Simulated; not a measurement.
# How well does each level of theory give the bulk modulus of white tin (β-Sn)?

Reference value: 57.0 GPa (measured, temperature not stated, no zero-point or thermal correction; as tabulated in Chen et al. (2023), arXiv:2209.05059).

| level (code) | value (GPa) | cell (Å³/atom) | difference (%) |
|---|---|---|---|
| LDA | 60.0 | 26.17 | +5.3 |
| BLYP | 35.2 | 31.19 | -38 |
| PBE | 47.6 | 28.41 | -16.5 |
| PBEsol | 56.2 | 26.88 | -1.4 |
| RPBE | 43.1 | 29.27 | -24 |
| PBE-D4 | 54.5 | 27.17 | -4.4 |
| PBEsol-D3(BJ) | 63.0 | 25.76 | +10.5 |
| r²SCAN+SOC | 53.9 | 27.58 | -5.4 |
| r²SCAN-D4 | 56.4 | 27.22 | -1.1 |

The reference's temperature isn't stated, so close values are not ranked against it. Off by more than 20 %, or 28 % on the side where a correction would as a rule narrow the miss (bounds picked here): BLYP (-38 %), RPBE (-24 %).

The reference isn't brought to a static lattice, while the calculations are for one, so the differences are not the levels' errors alone. A static lattice is as a rule stiffer than a warm one, by over a tenth in soft solids.  BLYP: the cell is over a tenth larger than the published one, though the structure is still that of β-Sn: BLYP binds this metal too weakly, which goes with its low bulk modulus. Each level is taken at its own relaxed cell. Cutoffs differ between the levels. The program's density-functional and Hartree–Fock values are scalar-relativistic unless marked +SOC, with PAW data made under PBE.

Differences are worked out from the printed values.

The program is an electronic-structure code.
